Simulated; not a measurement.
# A self-consistent single point of Ca₂P₂H₄O₉ (P-1, 34 atoms in the cell) with the unnamed code

Computed with r2SCAN, default PAW files made with PBE (plane waves; the unnamed code).

This input was run:

Unnamed-code input:
```yaml
crystal:
  lattice:
    - [6.764601, 0.000000, 0.000000]
    - [2.210535, 7.110322, 0.000000]
    - [1.878976, 0.182048, 8.162709]
  atoms:
    - { symbol: H, position: [0.675500, 0.587900, 0.123400] }
    - { symbol: H, position: [0.324500, 0.412100, 0.876600] }
    - { symbol: O, position: [0.820900, 0.496100, 0.320400] }
    - { symbol: O, position: [0.179100, 0.503900, 0.679600] }
    - { symbol: O, position: [0.748400, 0.983200, 0.008500] }
    - { symbol: O, position: [0.251600, 0.016800, 0.991500] }
    - { symbol: O, position: [0.746700, 0.496900, 0.743300] }
    - { symbol: O, position: [0.253300, 0.503100, 0.256700] }
    - { symbol: O, position: [0.600500, 0.666600, 0.065200] }
    - { symbol: O, position: [0.399500, 0.333400, 0.934800] }
    - { symbol: O, position: [0.776800, 0.217500, 0.195600] }
    - { symbol: O, position: [0.223200, 0.782500, 0.804400] }
    - { symbol: O, position: [0.660700, 0.257400, 0.500700] }
    - { symbol: O, position: [0.339300, 0.742600, 0.499300] }
    - { symbol: Ca, position: [0.690000, 0.751500, 0.505600] }
    - { symbol: Ca, position: [0.310000, 0.248500, 0.494400] }
    - { symbol: O, position: [0.901900, 0.865400, 0.263200] }
    - { symbol: O, position: [0.098100, 0.134600, 0.736800] }
    - { symbol: O, position: [0.521000, 0.015100, 0.298400] }
    - { symbol: O, position: [0.479000, 0.984900, 0.701600] }
    - { symbol: O, position: [0.056600, 0.171200, 0.371300] }
    - { symbol: O, position: [0.943400, 0.828800, 0.628700] }
    - { symbol: Ca, position: [0.739700, 0.135500, 0.756600] }
    - { symbol: Ca, position: [0.260300, 0.864500, 0.243400] }
    - { symbol: P, position: [0.739900, 0.010700, 0.187300] }
    - { symbol: P, position: [0.260100, 0.989300, 0.812700] }
    - { symbol: H, position: [0.649900, 0.747400, 0.031500] }
    - { symbol: H, position: [0.350100, 0.252600, 0.968500] }
    - { symbol: H, position: [0.690100, 0.528100, 0.835200] }
    - { symbol: H, position: [0.309900, 0.471900, 0.164800] }
    - { symbol: P, position: [0.833300, 0.287600, 0.355900] }
    - { symbol: P, position: [0.166700, 0.712400, 0.644100] }
    - { symbol: H, position: [0.885900, 0.477700, 0.744000] }
    - { symbol: H, position: [0.114100, 0.522300, 0.256000] }
kpoints:
  mp_grid: { grid: [3, 3, 2] }
hamiltonian:
  xc: r2scan
  pseudopotentials: { kind: paw }
scf:
  occupations: { method: gaussian, width: 0.05 eV }
output:
  forces: true
  eigenvalues: true
  stress: true
```

Output, abridged:

```
WARN basis.ecutwfc = 500 eV, the default
WARN dft: RAYON_NUM_THREADS=1 ignored (pool sized by the plan → 1); use --threads N
Pseudopotentials: kind: paw
Pseudopotential: H, paw, valence charge 1
Pseudopotential: O, paw, valence charge 6
Pseudopotential: Ca, paw, valence charge 10
Pseudopotential: P, paw, valence charge 5
Crystal: 34 atoms, lattice volume = 392.614 Å³
Basis set: ecut = 500 eV, 9981 PW (Γ), exchange–correlation on 200×240×256 points (64 copies of the dense FFT grid, shifted against one another)
Bands: 122, of which v1, the nominal top of the filled ones, is band 88 counted from 1 (87 counted from 0)
Symmetry: 2 space group operations
Space group: P-1 (ITA 2), of the structure as read, at distance tolerance 7.3e-5 Å
k-points: 10 of 18
PAW frozen core: O, regenerated for the run's functional
PAW frozen core: Ca, regenerated for the run's functional
PAW frozen core: P, regenerated for the run's functional
Initial density: superposition of atomic densities (neutral atoms: chi_scale 0, normalization atom), corrected by the library's trained network
Initial wavefunctions: pseudopotential atomic-orbital guess
Eigensolver: davidson
Functional: x = r2scan, c = r2scan; τ floored in thin density (d = 2e-4 eV/Å³)
SCF iter   1: F=—  HF=-20710.502958 eV  |F-HF|=—  |Δ(HF+E_count)|=         —  Δρ=7.41e-3  dr2=2.15e-1  dr2_τ=3.08e0  ethr=1.77e-3  ⟨swp⟩=9.8  Hψ=7655  notcnv=0  defer=153
all-band conjugate gradients solve this SCF's bands
preconditioner: auto → Resta (q_TF=auto, 2.387 Å⁻¹)
SCF iter   2: F=—  HF=-20710.492741 eV  |F-HF|=—  |Δ(HF+E_count)|=   1.02e-2  Δρ=4.34e-3  dr2=4.15e-2  dr2_τ=5.74e-3  ethr=1.22e-4  ⟨swp⟩=3.0  Hψ=2370  notcnv=0  defer=279
SCF iter   3: F=—  HF=-20710.476193 eV  |F-HF|=—  |Δ(HF+E_count)|=   1.65e-2  Δρ=1.10e-3  dr2=4.19e-3  dr2_τ=7.68e-4  ethr=2.36e-5  ⟨swp⟩=2.7  Hψ=1802  notcnv=0  defer=279
SCF iter   4: F=—  HF=-20710.476426 eV  |F-HF|=—  |Δ(HF+E_count)|=   2.33e-4  Δρ=3.61e-4  dr2=3.37e-4  dr2_τ=7.82e-5  ethr=2.38e-6  ⟨swp⟩=2.0  Hψ=1763  notcnv=0  defer=279
SCF iter   5: F=—  HF=-20710.476445 eV  |F-HF|=—  |Δ(HF+E_count)|=   1.91e-5  Δρ=1.42e-4  dr2=5.97e-5  dr2_τ=1.09e-5  ethr=1.91e-7  ⟨swp⟩=3.1  Hψ=2094  notcnv=0  defer=279
SCF iter   6: F=—  HF=-20710.476787 eV  |F-HF|=—  |Δ(HF+E_count)|=   3.42e-4  Δρ=3.40e-5  dr2=5.23e-6  dr2_τ=5.26e-7  ethr=3.39e-8  ⟨swp⟩=2.4  Hψ=2030  notcnv=0  defer=279
SCF iter   7: F=—  HF=-20710.476790 eV  |F-HF|=—  |Δ(HF+E_count)|=   2.75e-6  Δρ=1.27e-5  dr2=6.19e-7  dr2_τ=5.28e-8  ethr=2.97e-9  ⟨swp⟩=2.0  Hψ=1773  notcnv=0  defer=279
SCF iter   8: F=-20710.476790 eV  HF=-20710.476790 eV  |F-HF|=1.97e-8  |Δ(HF+E_count)|=   2.17e-7  Δρ=3.55e-6  dr2=4.77e-8  dr2_τ=5.75e-9  ethr=5.68e-11  ⟨swp⟩=18.3  Hψ=8883  notcnv=0
SCF 1 converged in 8 iterations: F = -20710.476790 eV  dr2 = 4.77e-8
SCF converged after 8 iterations
Free energy (F): -20710.476790 eV
Harris-Foulkes:  -20710.476790 eV  (|F-HF|=1.97e-8)
Internal energy: -20710.476790 eV  (E = F + TS)
E sigma→0 (E₀):  -20710.476790 eV
Fermi energy:    5.580416 eV
--- Per-component energies (eV) ---
  E_band       = -1397.356023
  E_kinetic    = 4774.067439
  E_local      = -12435.918433  (includes V_loc(G=0)·N_el)
  E_nonlocal   = 1251.640944
  E_hartree    = 4431.919791
  E_xc         = -2192.234843
  E_vxc        = -3079.703169  (∫ρ·V_xc dr)
  E_paw        = -8659.478274  (= ΣΔE_a)
  E_vpaw       = -969.617856  (= ΣTr[D̂ρ^β])
  E_aug_tail   = 0.014121  (compensation charges beyond the density's cutoff)
  E_vtau       = 198.312901  (kinetic-family band-sum trace: ∫τ·v_τ [+ j·A + Jᵃ·Aᵃ] dr)
  E_ewald      = -7878.666568
  E_core_change = -1.820966  (= ΣΔE_core)
  E_smearing   = -0.000000  (= −TS)
  E_closure    = -0.000000  (closes the sum)
  Σ components = -20710.476790   (vs F -20710.476790, Δ=0.00e0)
--- Forces (eV/Å), atoms counted from 1 ---
  atom   1  H      4.62654425    -5.49289133     4.89821958
  atom   2  H     -4.62654425     5.49289133    -4.89821958
  atom   3  O     -0.13803751    -0.64999722     0.23368003
  atom   4  O      0.13803751     0.64999722    -0.23368003
  atom   5  O      0.16456198     0.37846907     0.61155238
  atom   6  O     -0.16456198    -0.37846907    -0.61155238
   [... 23 lines left out ...]
  atom  30  H      3.38076156    -4.86409748   -14.22342242
  atom  31  P      0.08815543     0.35628847     0.00687797
  atom  32  P     -0.08815543    -0.35628847    -0.00687797
  atom  33  H      3.94206877    -0.61101946    -0.52812034
  atom  34  H     -3.94206877     0.61101946     0.52812034
  max |Σ_I F_I| component: 0.00e0 eV/Å
--- Stress (GPa, compression-positive) ---
        5.807812       1.201719      -2.625814
        1.201731       6.791916      -2.739994
       -2.625830      -2.739998       8.299640
  P = ⅓ Tr σ = 6.9665 GPa (69.665 kbar)
  The stress holds the Pulay correction. Without it, at fixed plane waves, as pw.x and ABINIT print it: P = 6.8510 GPa
--- Band table (eV; the first three rows and the last of 10) ---
  k-point 0: bands = ["-36.6730", "-36.6690", "-36.4692", "-36.4691", "-20.0059", "-19.9266", "-19.7921", "-19.7313", "-18.9793", "-18.9716", "-17.7827", "-17.7238", "-17.1838", "-17.1258", "-17.0706", "-17.0129", "-16.9921", "-16.8881", "-16.7819", [...]
  k-point 1: bands = ["-36.6730", "-36.6690", "-36.4692", "-36.4691", "-20.0063", "-19.9273", "-19.7932", "-19.7288", "-19.0041", "-18.9710", "-17.7111", "-17.6723", "-17.1732", "-17.1311", "-17.0285", "-17.0225", "-16.9280", "-16.8649", "-16.8381", [...]
  k-point 2: bands = ["-36.6728", "-36.6691", "-36.4692", "-36.4691", "-20.0023", "-19.9304", "-19.7915", "-19.7297", "-18.9913", "-18.9590", "-17.7928", "-17.7462", "-17.1637", "-17.1123", "-17.0777", "-16.9976", "-16.9711", "-16.9219", "-16.7775", [...]
  k-point 9: bands = ["-36.6728", "-36.6691", "-36.4693", "-36.4691", "-19.9971", "-19.9367", "-19.7870", "-19.7342", "-19.0043", "-18.9910", "-17.8608", "-17.7521", "-17.1362", "-17.0941", "-17.0354", "-16.9480", "-16.8953", "-16.8548", "-16.7601", [...]
```

The run converged in 8 iterations.

The starting cell comes from a database of published, mostly measured structures (it also holds non-ambient and calculated ones), without a prior relaxation at this level. Its lattice was rescaled by a random factor within 2.5 % of one. The water molecules' O–H bonds are too short in this geometry, as is common for hydrogen positions from X-ray diffraction, and forces on H reach about 19 eV/Å. These squeezed bonds also push the pressure up, so its 7 GPa doesn't show whether the cell is too small or too large: the hydrogen positions would have to be relaxed first. The unnamed code's pressure includes its estimate of the finite-basis (Pulay) stress.

Cost on one core of a shared machine: roughly 80 s.
